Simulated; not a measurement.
A periodic model of liquid or glassy (it is in mid-quench) Ge22O40: The frame is taken from the quench, at a set temperature of 1667 K (mean kinetic temperature of the ramp that ends there 1998 K), run with the CHGNet potential and a short-range wall. O atoms were pushed apart under 1.9 Å during the dynamics, to hinder bonds among them. The volume is set by the preparation, not predicted. It is a model cell: composition and starting density were chosen by hand, and all elements were melted together. Formal charges leave 8 electrons over. The stretch lasted under a few ps.

```
CELL_PARAMETERS angstrom
      9.94060     0.00000     0.00000
      0.00000     9.94060     0.00000
      0.00000     0.00000     9.94060
ATOMIC_POSITIONS crystal
  Ge 0.06430 0.46830 0.32099
  Ge 0.77072 0.60350 0.80641
  Ge 0.87344 0.96681 0.00489
  Ge 0.52559 0.70964 0.08603
  Ge 0.12316 0.13831 0.63722
  Ge 0.37852 0.86641 0.60755
  Ge 0.28787 0.06316 0.86671
  Ge 0.29167 0.47165 0.97435
  Ge 0.97655 0.17150 0.20046
  Ge 0.18387 0.77477 0.41335
  Ge 0.38105 0.23891 0.21250
  Ge 0.94834 0.34257 0.96312
  Ge 0.49730 0.14588 0.68391
  Ge 0.29991 0.93078 0.14387
  Ge 0.87134 0.64125 0.49186
  Ge 0.70984 0.13565 0.21564
  Ge 0.85912 0.95224 0.48046
  Ge 0.32858 0.36315 0.54243
  Ge 0.10988 0.55876 0.74595
  Ge 0.49417 0.58129 0.69171
  Ge 0.82593 0.13185 0.73744
  Ge 0.83739 0.67717 0.14332
  O  0.95251 0.55411 0.17850
  O  0.35915 0.31793 0.36226
  O  0.92293 0.48348 0.45213
  O  0.49341 0.76317 0.71532
  O  0.37455 0.81099 0.43908
  O  0.45817 0.11084 0.85827
  O  0.73214 0.99074 0.10727
  O  0.39452 0.50003 0.81753
  O  0.35718 0.31567 0.05550
  O  0.99856 0.06940 0.05611
  O  0.80238 0.26811 0.14785
  O  0.92149 0.51929 0.82637
  O  0.64448 0.49692 0.74821
  O  0.92783 0.26238 0.80118
  O  0.08468 0.28540 0.27488
  O  0.55714 0.22364 0.25561
  O  0.33095 0.58330 0.10103
  O  0.45518 0.84531 0.17592
  O  0.70016 0.65180 0.96908
  O  0.15894 0.86325 0.25322
  O  0.12245 0.46835 0.95200
  O  0.43083 0.29871 0.67085
  O  0.22324 0.97481 0.70330
  O  0.66568 0.18472 0.64138
  O  0.84169 0.75421 0.34638
  O  0.22958 0.15094 0.50977
  O  0.14600 0.15685 0.83768
  O  0.92057 0.07376 0.33717
  O  0.20353 0.58824 0.36668
  O  0.31746 0.07824 0.20292
  O  0.05050 0.76121 0.53737
  O  0.41542 0.52350 0.53221
  O  0.65678 0.65263 0.20107
  O  0.18021 0.42339 0.63334
  O  0.79591 0.99723 0.84559
  O  0.47971 0.00275 0.56879
  O  0.91375 0.79087 0.03332
  O  0.28459 0.91181 0.97023
  O  0.80229 0.67990 0.64680
  O  0.95136 0.06170 0.60492
```

Level of theory: PBE, scalar-relativistic without spin-orbit coupling (plane waves to 420 eV, PAW). Sampling: the zone centre alone; Fermi-Dirac width 0.1 eV; no spin polarisation.

Problem. What static pressure (without the ions' kinetic part) does the frame have on this sampling and cutoff?

Solution. 0.48 GPa

Problem. Give the DFT forces beside those of the CHGNet potential, and the mean absolute difference of the components.

Solution. 
| atom | Fx | Fy | Fz | Fx CHGNet | Fy CHGNet | Fz CHGNet |
|---|---|---|---|---|---|---|
| Ge1 | -0.90 | 2.51 | -0.56 | -0.63 | 2.35 | -0.41 |
| Ge2 | -0.62 | -0.10 | 0.93 | -0.69 | -0.29 | 0.80 |
| Ge3 | -1.90 | -3.24 | -0.20 | -1.68 | -3.33 | -0.55 |
| Ge4 | -0.37 | -2.45 | 0.41 | -0.79 | -2.03 | 0.71 |
| Ge5 | -0.10 | -1.15 | 2.77 | 0.40 | -1.10 | 1.92 |
| Ge6 | 0.36 | 0.35 | 1.14 | 0.16 | 0.19 | 0.85 |
| Ge7 | -0.01 | -2.78 | -0.16 | -0.31 | -2.18 | -0.20 |
| Ge8 | 3.78 | -0.07 | 0.23 | 3.35 | -0.27 | 0.25 |
| Ge9 | -1.28 | 1.10 | 0.44 | -1.15 | 0.49 | 1.09 |
| Ge10 | 0.76 | -2.10 | -2.39 | 0.50 | -1.65 | -1.84 |
| Ge11 | 1.35 | 1.20 | -0.11 | 1.10 | 0.93 | -0.18 |
| Ge12 | 1.05 | 2.34 | -0.17 | 0.82 | 2.15 | -0.18 |
| Ge13 | 1.86 | -2.94 | -0.65 | 1.51 | -2.46 | -0.69 |
| Ge14 | -0.94 | -6.86 | 0.54 | -0.99 | -6.10 | 0.14 |
| Ge15 | 1.15 | 3.02 | -1.62 | 1.19 | 3.23 | -1.50 |
| Ge16 | -2.77 | -0.26 | 0.38 | -2.51 | -0.01 | 0.22 |
| Ge17 | -0.68 | -1.06 | -1.94 | -0.19 | -0.94 | -1.62 |
| Ge18 | -0.65 | 0.81 | -1.96 | -0.73 | 0.45 | -1.49 |
| Ge19 | 0.30 | 0.14 | 0.54 | 0.29 | -0.19 | 0.20 |
| Ge20 | -1.35 | -1.71 | -0.10 | -1.22 | -1.21 | -0.17 |
| Ge21 | -1.42 | 1.32 | -1.52 | -1.54 | 1.19 | -1.38 |
| Ge22 | -3.16 | -0.15 | 1.83 | -2.86 | 0.20 | 1.57 |
| O23 | 1.51 | -1.87 | 0.55 | 1.48 | -1.82 | 0.80 |
| O24 | -1.15 | 1.75 | 2.28 | -1.01 | 1.60 | 1.93 |
| O25 | 1.10 | -1.70 | -0.49 | 1.18 | -1.36 | -0.69 |
| O26 | -1.05 | -0.21 | -0.74 | -0.92 | -0.27 | -0.70 |
| O27 | -3.09 | -0.73 | 0.43 | -2.72 | -0.63 | 0.71 |
| O28 | 0.12 | -0.48 | -0.35 | 0.06 | -0.43 | -0.40 |
| O29 | -1.24 | 0.34 | 0.97 | -0.91 | 0.63 | 1.00 |
| O30 | -1.93 | 0.36 | 1.89 | -1.61 | 0.77 | 1.75 |
| O31 | -0.51 | -0.56 | -0.60 | -0.43 | -0.32 | -0.47 |
| O32 | 2.60 | 1.33 | 0.34 | 2.02 | 1.41 | 0.56 |
| O33 | 2.53 | -0.82 | 0.78 | 1.93 | -0.98 | 0.77 |
| O34 | 0.49 | -0.87 | 0.54 | 0.43 | -0.38 | 0.41 |
| O35 | -0.99 | -0.16 | -1.02 | -0.62 | -0.01 | -0.79 |
| O36 | -1.30 | -1.24 | -1.90 | -1.07 | -1.22 | -1.67 |
| O37 | 0.82 | 1.63 | 0.04 | 0.39 | 1.57 | 0.00 |
| O38 | 1.21 | -1.16 | -0.62 | 1.58 | -1.22 | -0.64 |
| O39 | 1.92 | 1.95 | 0.07 | 2.17 | 1.99 | -0.28 |
| O40 | -0.04 | 0.58 | 0.15 | 0.24 | 0.17 | -0.27 |
| O41 | 0.90 | 0.41 | -1.22 | 0.66 | 0.24 | -1.11 |
| O42 | 0.67 | 0.08 | 0.06 | 0.81 | -0.09 | 0.23 |
| O43 | -1.00 | -0.60 | -1.63 | -0.90 | -0.45 | -1.50 |
| O44 | -1.08 | 0.92 | -0.54 | -0.97 | 0.49 | -0.59 |
| O45 | 2.06 | -1.66 | 0.00 | 1.88 | -1.54 | 0.10 |
| O46 | 3.50 | -0.82 | 1.52 | 3.06 | -0.75 | 1.30 |
| O47 | 0.46 | -0.50 | 1.20 | 0.38 | -1.02 | 1.04 |
| O48 | 0.55 | 1.71 | -0.86 | 0.41 | 1.98 | -0.37 |
| O49 | -0.80 | 1.69 | -0.97 | -0.30 | 1.36 | -1.00 |
| O50 | -1.15 | -0.46 | 0.16 | -0.71 | 0.03 | -0.50 |
| O51 | -1.59 | -0.48 | -0.31 | -2.04 | -0.45 | -0.20 |
| O52 | -0.28 | 4.80 | 1.79 | -0.05 | 4.19 | 1.63 |
| O53 | -0.27 | 0.49 | -0.84 | -0.43 | -0.17 | -0.78 |
| O54 | 1.35 | 1.14 | 1.37 | 1.35 | 0.85 | 1.32 |
| O55 | 0.40 | 0.41 | 0.07 | 0.14 | 0.41 | -0.30 |
| O56 | -0.78 | -1.54 | -0.50 | -0.84 | -1.11 | -0.32 |
| O57 | 0.26 | -0.40 | -0.14 | 0.27 | -0.18 | -0.12 |
| O58 | 0.80 | 2.21 | 1.21 | 0.68 | 1.86 | 1.25 |
| O59 | 0.80 | 2.02 | -0.79 | 0.68 | 1.78 | -0.41 |
| O60 | -0.70 | 1.18 | -1.03 | -0.49 | 0.88 | -0.80 |
| O61 | -0.17 | 1.52 | -0.72 | -0.06 | 1.34 | -0.44 |
| O62 | 0.61 | 1.81 | 2.04 | 0.24 | 1.45 | 2.00 |
(forces in eV/Å)
Mean absolute difference 0.234 eV/Å against an r.m.s. DFT component of 1.46 eV/Å.
